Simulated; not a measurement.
## What uniaxial strain ε_zz = −1.00 % does to LiCl

Take LiCl in the rock salt structure (space group Fm-3m, No. 225; a = 5.150 Å) as the base. Axes: x, y, z lie along the cube axes.

Modification: uniaxial strain ε_zz = −1.00 %, all other strain components held at zero; the atoms relax in the strained cell.

Level of theory: PBE, PAW, cutoff 420 eV, scalar-relativistic without spin-orbit coupling. Γ-centred 11×11×11 mesh, Fermi–Dirac width 0.05 eV.

```tsv
quantity	base	changed	shift
volume per atom	17.08 Å³	16.91 Å³	-0.17 Å³
shortest interatomic distance	2.575 Å	2.549 Å	-0.026 Å
energy relative to the base (free energy F)	0 meV/atom	+0.3 meV/atom	+0.3 meV/atom
pressure (mean of the normal stresses, compression positive)	0.0 kbar	3.3 kbar	+3.3 kbar
band gap	6.26 eV	6.31 eV	+0.05 eV
gap character	direct at Γ	direct at Γ	–
electron mass	0.47 mₑ (at Γ)	0.47 mₑ (at Γ)	–
valley order (the lowest conduction-band minima on the path, energy above the VBM, named in the base's zone)	Γ 6.26 eV; L along ⟨111⟩ 6.73 eV	Γ 6.31 eV; L along [1-11] 6.73 eV; X along [001] 7.80 eV	–
stress (xx, yy, zz, yz, xz, xy; compression positive)	–	(0.23, 0.23, 0.55, 0.00, 0.00, 0.00) GPa	–
```

Effective masses come from finite differences of ±0.01 Å⁻¹. Whether these cells are dynamically stable was not tested. Labels are those of the standard path for the cell's own space group.
